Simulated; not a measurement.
Start of a relaxation of fcc Au (1 1 1) on zinc-blende InAs (1 1 1) (film strained to the substrate, started from cuts of the bulks and a machine-learned relaxation), prepared with a machine-learned potential:

```xyz
52
Lattice="7.5759 0.0000 0.0131 -3.7879 6.5609 -0.0060 0.3611 0.1850 25.3824" Properties=species:S:1:pos:R:3 pbc="T T T"
As    -1.6154     5.3743     0.9839
As     1.7558     7.1802     1.2295
As     3.0656     1.1386     1.3250
As     1.0717     4.3487     4.5321
As    -2.6368     6.4584     4.6873
As     4.9116     2.1737     4.7164
As     3.5753     4.3549     8.2329
As    -0.1852     6.5276     8.2222
As    -0.1695     2.2045     8.2325
As    -1.4817     4.3979    11.8676
As     2.3055     6.5788    11.7294
As     2.3123     2.2066    11.8821
In    -1.4601     4.2489     3.5166
In     2.4608     6.5390     3.7719
In     2.3734     2.1327     3.8085
In     1.0747     4.3633     7.2207
In    -2.7222     6.5509     7.3559
In     4.8689     2.1675     7.3761
In     3.5870     4.3605    10.8942
In    -0.2626     6.5897    10.8832
In    -0.1916     2.2416    10.9090
In    -1.3182     4.4291    14.5764
In     2.2704     6.5595    14.3926
In     2.5157     1.6736    14.5232
Au    -0.2930     2.0028    15.8270
Au     2.2877     2.8579    16.9484
Au    -2.0177     6.5564    16.5857
Au     4.4982     0.9887    16.6022
Au     5.0599     3.7137    16.9331
Au     0.2035     4.7172    16.8582
Au     2.9126     5.7110    16.9003
Au     3.9133     2.5416    19.3603
Au    -0.9294     3.4803    19.3795
Au     6.0327     0.6660    19.2644
Au     1.1485     1.5631    19.2682
Au     1.7453     4.3714    19.4741
Au     4.4299     5.3471    19.3962
Au    -0.4456     6.3002    19.1976
Au     0.6506     3.1294    22.0873
Au     3.3199     4.1055    22.1395
Au     2.7651     1.3154    21.7173
Au     5.5219     2.2695    21.8039
Au    -1.5281     5.0417    21.8050
Au     1.1553     5.9435    21.7686
Au     7.6016     0.3445    21.8436
Au     5.0403     3.7997    24.4030
Au     0.2356     4.6864    24.4989
Au    -0.3891     1.9472    24.7255
Au     2.3936     2.8018    24.9090
Au     2.8874     5.5918    24.9878
Au    -2.1258     6.6485    24.1209
Au     4.5035     0.9563    24.0502
```

Computed with PBE (plane waves to 420 eV, PAW). No spin–orbit coupling; the runs are not spin-polarised. Its k-point mesh 4×4×1, Fermi–Dirac width 0.05 eV.

Held fixed: cell quantities a, b, gamma; free forces relaxed under 0.04 eV/Å.

Task: What does it relax into, and how much energy is released?

Result: The energy falls by 0.741 eV, and the end has space group P1.

```xyz
52
Lattice="7.5662 -0.0020 0.3827 -3.7849 6.5615 -0.1223 1.5983 0.4494 25.5877" Properties=species:S:1:pos:R:3 pbc="T T T"
As    -1.2574     5.6428     1.3476
As     2.4826     7.0223     1.5680
As     3.8732     1.1548     1.5600
As     1.9068     4.4944     4.7780
As    -1.9108     6.7077     4.8520
As     5.7019     2.3914     5.1266
As     4.1578     4.4851     8.6044
As     0.4400     6.6617     8.4464
As     0.4218     2.3348     8.4182
As    -1.0675     4.4559    11.8950
As     2.7950     6.6601    12.0921
As     2.7618     2.2578    12.1821
In    -0.6111     4.5832     3.8004
In     3.2219     6.7644     4.1643
In     3.2509     2.2536     4.0772
In     1.7165     4.4815     7.4773
In    -2.0699     6.6971     7.5068
In     5.5063     2.3276     7.7886
In     4.0219     4.4387    11.2609
In     0.2757     6.6490    11.1312
In     0.3221     2.3158    11.0799
In    -1.1637     4.4719    14.5459
In     2.7837     6.5873    14.7309
In     2.4480     2.1832    14.8603
Au    -0.2358     2.0705    16.2162
Au     2.3518     2.7048    17.7013
Au    -1.8414     6.5112    16.3605
Au     4.5248     1.0400    16.4338
Au     5.0551     3.6922    17.1772
Au     1.2315     4.5504    15.7865
Au     3.0930     5.7390    17.4286
Au     4.5117     2.6103    19.7328
Au    -0.2300     3.5738    18.8097
Au     6.7509     0.8457    19.7053
Au     1.7785     1.6299    20.1812
Au     2.3036     4.5503    19.9270
Au     5.1965     5.5266    19.4826
Au     0.3348     6.4196    18.8419
Au     1.6016     3.4610    22.4874
Au     4.4199     4.4074    22.0533
Au     3.7976     1.4575    22.2112
Au     6.6062     2.4533    21.9684
Au    -0.4266     5.2950    21.3148
Au     2.2122     6.2279    22.2161
Au     8.6313     0.5264    23.0464
Au     6.4390     4.1838    24.2554
Au     1.5195     5.0960    24.9112
Au     0.9938     2.3576    24.9897
Au     3.6879     3.1783    24.5699
Au     4.2737     5.6997    25.4107
Au    -0.7024     6.8886    24.5940
Au     5.8646     1.4039    24.5611
```
